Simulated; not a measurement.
Results of LDA (PAW) for A15 Cr₃Si.

Settings: plane-wave cutoff 520 eV, 12×12×12 k mesh, Fermi–Dirac smearing 0.05 eV, no spin polarisation, scalar-relativistic PAW data made under PBE.

Pressure at four volumes; x = ln(V/10.846 Å³). One pressure is withheld.

| V (Å³/atom) | x | P (GPa) |
|---|---|---|
| 10.196 | -0.0618 | ? |
| 10.413 | -0.0407 | 12.55 |
| 10.846 | 0.0000 | 0.00 |
| 11.497 | 0.0583 | -14.54 |

Task: Pass a parabola P(x) through the three rows shown, estimate the bulk modulus and its pressure derivative near zero pressure, and predict the withheld pressure.

Result: Slopes between the rows: (0.00 − (12.55))/(0.0000 − (-0.0407)) = -308.35 and (-14.54 − (0.00))/(0.0583 − (0.0000)) = -249.40 GPa. Their difference over the span 0.0990 is c = 58.95/0.0990 = 595.5 GPa, so P(x) = 12.55 + (-308.35)(x − (-0.0407)) + 595.5 (x − (-0.0407))(x − (0.0000)). At the middle row B = −dP/dx = −[-308.35 + 595.5 × 0.0407] = 284.1 GPa, and B′ = dB/dP = 2c/B = 4.2. At x = -0.0618 the parabola gives 19.83 GPa; the run gives 19.88 GPa. The Birch–Murnaghan fit to the energies at all volumes has B0 = 282 GPa and B′ = 4.2.
